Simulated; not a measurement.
**SnSe2: isotropic strain −5.42 %**

Take SnSe2 in the CdI2 type structure (space group P-3m1, No. 164; a = 3.826 Å, c = 6.231 Å; layered, stacked along the Cartesian z axis) as the base.

Now apply this change: an isotropic linear strain of −5.42 %; the atoms relax in the strained cell.

Method: r2SCAN+rVV10 (PAW; 500 eV plane waves; no SOC). Γ-centred 10×10×6 mesh, Fermi–Dirac width 0.05 eV.

The volume per atom falls by 4.053 Å³ (26.33 Å³ → 22.27 Å³) and the space group remains P-3m1 (No. 164). The shortest interatomic distance decreases by 0.0715 Å (2.713 Å → 2.642 Å) and the energy goes up by 109 meV/atom. The pressure (mean of the normal stresses, compression positive) goes from zero to 10.17 GPa and the band gap shrinks by 0.33 eV to 0.61 eV. The gap stays indirect but its band edges move, now k = (0, 0.100, -0.167) in the run's primitive reciprocal basis → k = (0, 0.400, 1/3) in the run's primitive reciprocal basis (base: indirect, K–Γ (71 % along) → k = (0, -1/2, 1/3) in the run's primitive reciprocal basis) and the smallest direct gap found on the sampled k-points increases by 0.065 eV to 1.55 eV, a change small enough that the k-point spacing could account for it. The width of the top valence band grows by 1.16 eV (1.56 eV → 2.72 eV) and the largest internal atomic displacement amounts to 0.127 Å.

Stability against distortions was not tested.
